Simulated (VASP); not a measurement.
NbN: energy against strain

NbN (rock salt, Fm-3m, 10.484 Å³/atom and stress up to 0.05 GPa in the relaxed cell, cube axes along x, y and z) under a strain ε along a cube axis (axis z), the other axes held. PBEsol in VASP (plane waves, PAW), 600 eV, 18×18×18 Γ-centred mesh, Methfessel-Paxton smearing 0.10 eV; ions are relaxed, or left where forces stay under 0.02 eV/Å, within the symmetry of each cell.

Here s stands for strain and y for E less E0.

| strain (%) | E less E0 (meV/atom) |
|---|---|
| -1.50 | 5.73 |
| -1.00 | 2.56 |
| -0.50 | 0.68 |
| 0.00 | 0.00 |
| 0.50 | 0.46 |
| 1.00 | 1.98 |
| 1.50 | 4.51 |
| 3.00 | ? |

Task: Fit y against s with a parabola, and predict the withheld value at s = 3.00.

Result: Least squares gives y = -0.001 - 0.3600·s + 2.2752·s². Residuals (row less fit): 0.072, -0.074, -0.068, 0.001, 0.072, 0.066, -0.068; standard error 0.086 (degrees of freedom: 4). Twice the quadratic coefficient over the volume, 2 × 2.2752 meV × 10⁴ × 0.1602 / 10.484 Å³, is the elastic constant C11 = about 700 GPa. At the withheld row, y = -0.001 - 0.3600 × 3.0 + 2.2752 × 3.0² = 19.396 meV/atom. The calculation gives 17.76 meV/atom, 1.636 meV/atom below the prediction (9.2 % of the range of y in the table). The row lies outside the fitted rows, so this is an extrapolation. From the scatter of the fitted rows alone, a prediction at this place has a standard error of 0.328 meV/atom, so the miss is 5.0 times that.

A polynomial of degree 3 through the 12 other runs of the series gives 17.45 there, so most of the miss is curvature that the fit leaves out. In a metal these values are sensitive to mesh and smearing; energies are taken to zero smearing, stresses follow the free energy. The runs aren't spin-polarised. NbN is here the cubic δ form, which competes with hexagonal ones. For NbN: vASP warned that the highest band is occupied, so more bands are needed. Rows are the converged runs of the series near zero and its far end, less any whose ions stayed unrelaxed beside relaxed ones; series whose fitted rows scatter by over a few per cent of the range, as at a crossing or softening among them, aren't shown in this form. Most that stay on the fit to the last digits aren't either.
